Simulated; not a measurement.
The reference is TaN in the rock salt structure (space group Fm-3m, No. 225; a = 4.416 Å; relaxed with 0.1 eV smearing). Axes: x, y, z lie along the cube axes.

All numbers come from PBE, without spin-orbit coupling, earlier PAW set.

Before the change:

The shortest interatomic distance is 4.173 bohr.

The change: the symmetric strain tensor [0.0034 -0.0082 -0.0034; -0.0082 0.0094 -0.0079; -0.0034 -0.0079 -0.0056]; the atoms relax in the strained cell.

Q: Estimate the effect on the energy relative to the base.

A: The energy rises by 3.9 meV/atom.

Q: Estimate the effect on the shortest interatomic distance.

A: The shortest interatomic distance falls by 0.023 bohr, from 4.173 bohr to 4.150 bohr.

Q: Predict the new stress.

A: The stress (xx, yy, zz, yz, xz, xy; compression positive) is (-2.8, -5.9, 2.4, 1.0, 0.5, 0.9) GPa.

No phonon test of stability was made. All final runs are without spin polarisation. This is not the structure that TaN has at room temperature and ambient pressure.
